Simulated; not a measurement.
# Cs2AgBiBr6, element substitutions

Start from Cs2AgBiBr6 (space group Fm-3m, No. 225; a = 11.186 Å).

Each row replaces one element on all its sites; cell and atoms are relaxed.

All numbers come from DFT with PBEsol, PAW potentials and a 420 eV plane-wave cutoff, no spin-orbit coupling.

```
case     band gap  lattice parameter a
-------  --------  -------------------
base      1.09 eV             11.186 Å
Cs → Li   1.04 eV             11.047 Å
Ag → Au      zero             11.176 Å
Ag → H       zero             10.723 Å
```

Spin-orbit coupling, missing from the scalar runs, can matter with Au and Bi. Stability against distortions was not tested. As relaxed here, Li2AgBiBr6 and Cs2BiHBr6 are hypothetical phases, not in the database extracts checked. For Cs2BiAuBr6 in this form, whether it has been made was not checked. No Hubbard U is applied, and correlation can decide whether such a compound is a metal. The final runs are not spin-polarised. Gaps under 0.05 eV, about the width of the smearing, are given as zero. A zero or small gap of Cs2BiAuBr6 and Cs2BiHBr6 can be the functional's error rather than a property of the material.
